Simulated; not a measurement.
A computed series for VN: response to strain

Base system: VN in the rock salt structure (space group Fm-3m, No. 225; a = 4.116 Å; ferromagnetic; relaxed with 0.1 eV smearing). Axes: x, y, z lie along the cube axes.

Strains are applied to the cell and any free atomic positions relax; under biaxial strain the out-of-plane vector relaxes too; under stress the whole cell relaxes.

Calculations: r2SCAN (PAW; 500 eV plane waves; without spin-orbit coupling).

Candidates:
(a) biaxial strain −4.84 %, plane normal [001], relaxed out of plane
(b) biaxial strain −1.44 %, plane normal [001], relaxed out of plane
(c) uniaxial stress, 1 GPa compression along x

Notes on the quantities. energy relative to the base: free energy F.

Problem. Order them by energy relative to the base, highest first.

Solution. (a) biaxial strain −4.84 %, plane normal [001], relaxed out of plane (+97 meV/atom), (b) biaxial strain −1.44 %, plane normal [001], relaxed out of plane (+6.0 meV/atom), (c) uniaxial stress, 1 GPa compression along x (+0.1 meV/atom)

Other magnetic orders, which the real material may have, were not ruled out. Stability under load was not tested beyond the relaxation. Starting moments died away, wholly or in part, for biaxial strain −4.84 %, plane normal [001], relaxed out of plane, the base and biaxial strain −1.44 %, plane normal [001], relaxed out of plane; another magnetic solution may exist.
